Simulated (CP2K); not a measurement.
Input and output of a self-consistent single point for SrAlGeH (P3m1, 4 atoms in the cell) (CP2K).

Method of the run: PBEsol, GPW, DZVP-MOLOPT-SR-GTH basis, GTH-PBE potentials (GTH_POTENTIALS) run with CP2K.

```xyz
4
Lattice="4.2658 0.0000 0.0000 -2.1329 3.6943 0.0000 0.0000 0.0000 4.9673" Properties=species:S:1:pos:R:3 pbc="T T T"
Sr     0.0000     2.4629     0.0228
Al     0.0000     0.0000     2.2753
Ge     2.1329     1.2314     2.7881
H      0.0000     0.0000     0.5228
```

Reference input (self-consistent single point, DFT PBEsol, GPW, DZVP-MOLOPT-SR-GTH basis, GTH-PBE potentials (GTH_POTENTIALS)): CUTOFF = 500 Ry; REL_CUTOFF = 60 Ry; SMEAR/METHOD = FERMI_DIRAC; ELECTRONIC_TEMPERATURE = 116.05 K; KPOINTS/SCHEME = MONKHORST-PACK 5 5 4; GAMMA_CENTERED = T; XC_FUNCTIONAL = PBE:PBESOL; Sr/BASIS_SET = DZVP-MOLOPT-SR-GTH; Sr/POTENTIAL = GTH-PBE-q10; Al/BASIS_SET = DZVP-MOLOPT-SR-GTH; Al/POTENTIAL = GTH-PBE-q3; Ge/BASIS_SET = DZVP-MOLOPT-SR-GTH. This run's input differs from it in these lines:

```diff
@@ -39,3 +39,3 @@
     &KPOINTS
-      SCHEME MONKHORST-PACK 5 5 4
+      SCHEME MONKHORST-PACK 6 6 5
       GAMMA_CENTERED T
```

Log, with long lists cut:

```
 SCF WAVEFUNCTION OPTIMIZATION

  Step     Update method      Time    Convergence         Total energy    Change
     1 NoMix/Diag. 0.30E+00      -     1.85513356       -37.4618669574 -3.75E+01
     2 Broy./Diag. 0.30E+00      -     0.05615368       -37.4042165329  5.77E-02
     3 Broy./Diag. 0.30E+00      -     0.06125164       -37.3282003804  7.60E-02
     4 Broy./Diag. 0.30E+00      -     0.01041081       -37.2961300403  3.21E-02
     5 Broy./Diag. 0.30E+00      -     0.00119935       -37.2945473083  1.58E-03
     6 Broy./Diag. 0.30E+00      -     0.00049307       -37.2933774362  1.17E-03
   [... 2 lines left out ...]
     9 Broy./Diag. 0.30E+00      -     0.00001253       -37.2927886727  3.64E-05
    10 Broy./Diag. 0.30E+00      -     0.00000231       -37.2927985642 -9.89E-06
    11 Broy./Diag. 0.30E+00      -     0.00000118       -37.2928066743 -8.11E-06
    12 Broy./Diag. 0.30E+00      -     0.00000005       -37.2928089521 -2.28E-06
  *** SCF run converged in    12 steps ***

  Overlap energy of the core charge distribution:               0.00000000011817
  Self energy of the core charge distribution:                -74.18048228127908
  Core Hamiltonian energy:                                     16.54675040056705
  Hartree energy:                                              26.97743566652557
  Exchange-correlation energy:                                 -6.63651273799275
  Electronic entropic energy:                                  -0.00000000000000
  Fermi energy:                                                 0.21372809329454

  Total energy:                                               -37.29280895206105
  Total energy (extrapolated to T->0):                        -37.29280895206105

                     Mulliken Population Analysis

   [... lines left out ...]

 STRESS| Analytical stress tensor [bar]
 STRESS|                        x                   y                   z
 STRESS|      x       -2.16724812090E+03  -4.28087745700E-01  -1.04074197805E-01
 STRESS|      y       -4.28087745700E-01  -2.16746626857E+03   1.35063324252E-01
 STRESS|      z       -1.04074197805E-01   1.35063324252E-01  -1.83904374353E+04
 STRESS| 1/3 Trace                                            -7.57505060825E+03
```

The run converged in 12 iterations. Against the reference run the free energy falls by 4.4 meV/atom, the pressure hardly changes (-0.77 to -0.76 GPa), the largest force moves little (0.141 to 0.145 eV/Å) and the gap on the mesh goes from 0.605 to 0.732 eV.

The starting cell comes from a database of computed structures (which also holds hypothetical and non-ambient phases and stackings), without a prior relaxation at this level. Values carry the incompleteness of an atom-centred basis. The potentials were made for another functional than the one used. Another mesh or the band path of this cell gives a smaller gap, so this value is not converged in the mesh.
